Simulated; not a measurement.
Input:

```yaml
crystal:
  lattice:
    - [2.04619, 1.18137, 6.73823]
    - [-2.04619, 1.18137, 6.73823]
    - [0.00000, -2.36274, 6.73823]
  atoms:
    - { symbol: Pb, position: [0.00000, 0.00000, 0.00000] }
    - { symbol: I, position: [0.76585, 0.76585, 0.76585] }
    - { symbol: I, position: [0.23415, 0.23415, 0.23415] }
```

Level of theory: PBEsol+D3BJ with spin-orbit coupling, rigid bands (plane waves, PAW). Condition of this run: hydrostatic pressure 5 GPa (the target of the relaxation). Geometry: cell and atoms relaxed with PBEsol+d3bj, then loaded as said.

Problem. What conductivity effective mass do dilute electrons have at 300 K?

Solution. 0.44 (x), 0.44 (y), 0.182 (z) mₑ.

Problem. What conductivity effective mass do dilute holes have at 300 K?

Solution. 0.190 mₑ.

Problem. And the band gap?

Solution. 0.58 eV at this level; semilocal functionals usually fall short of the measured gap.

Rigid bands, one relaxation time for all states, no polarons. Geometry: cell and atoms relaxed with PBEsol+D3(BJ).

PBEsol with a dispersion correction tends to overbind, so the cell can be several per cent short, in bad cases over ten, which usually narrows a gap: PbI2 under load (space group R-3m).
